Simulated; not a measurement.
**SnSe (Cmcm, No. 63, 4 atoms in the cell; start COD 9008296; cell measured at 825 K)**

Level of theory: r²SCAN+rVV10 (plane waves, PAW).

Numerical settings: plane-wave cutoff 560 eV, 8×8×8 k mesh, Fermi–Dirac smearing 0.01 eV, scalar-relativistic PAW data made under PBE.

Cell (relaxed at this level):

```cif
data_Se4Sn4
_chemical_formula_sum 'Sn4 Se4'
_space_group_name_H-M_alt 'Cmcm'
_space_group_IT_number 63
_space_group_name_Hall '-C 2c 2'
_cell_length_a 4.24740
_cell_length_b 11.78897
_cell_length_c 4.22730
_cell_angle_alpha 90.000
_cell_angle_beta 90.000
_cell_angle_gamma 90.000
loop_
_atom_site_label
_atom_site_type_symbol
_atom_site_symmetry_multiplicity
_atom_site_Wyckoff_symbol
_atom_site_fract_x
_atom_site_fract_y
_atom_site_fract_z
_atom_site_occupancy
Sn1 Sn 4 c 0.00000 0.12534 0.75000 1
Se1 Se 4 c 0.00000 0.64543 0.25000 1
```
(The calculation used a cell of 4 atoms; values per cell refer to that cell.)

```
Item                                          Result
-------------------------------------------  -------
band gap                                     0.29 eV
smallest direct gap on the k points sampled  0.58 eV
Γ–Γ gap                                      4.42 eV
```

Spin–orbit coupling is not included.

Computed values are for the static lattice.

Computing time: very roughly 3.0 core-minutes.
